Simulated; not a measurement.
Given:

```
CELL_PARAMETERS angstrom
      3.34412     0.00000     0.00000
      1.67206     2.89609     0.00000
      1.67206    -0.96536     8.50491
ATOMIC_POSITIONS crystal
  In 0.00591 0.99704 0.99113
  Ga 0.57425 0.21287 0.63862
  Zn 0.43632 0.78184 0.34551
  O  0.72775 0.13612 0.40837
  O  0.24259 0.87870 0.63611
  O  0.42227 0.28887 0.86660
  O  0.59090 0.70455 0.11365
```

No spin polarisation.

Method: r2SCAN (PAW; 500 eV plane waves; spin-orbit coupling left out), earlier PAW set. k-mesh 12×12×12 (Γ-centred); smearing 0.05 eV (Fermi–Dirac).

Q: What band gap does the calculation give?

A: 1.76 eV.

Q: What is the computed valence-band top at Γ (three highest levels, from the VBM)?

A: 0.00, 0.00, -0.57 eV.

Q: What space group does the calculation give?

A: R3m (No. 160).

The cells carry an imposed strain or load. Stability against distortions was not tested. The cell was made from an ordered model of ZnInGaO4 (space group R3m, No. 160), with Ga and Zn in separate layers, where the real crystal mixes them over the same sites, by this change: biaxial strain +1.00 %, plane normal [001], relaxed out of plane.
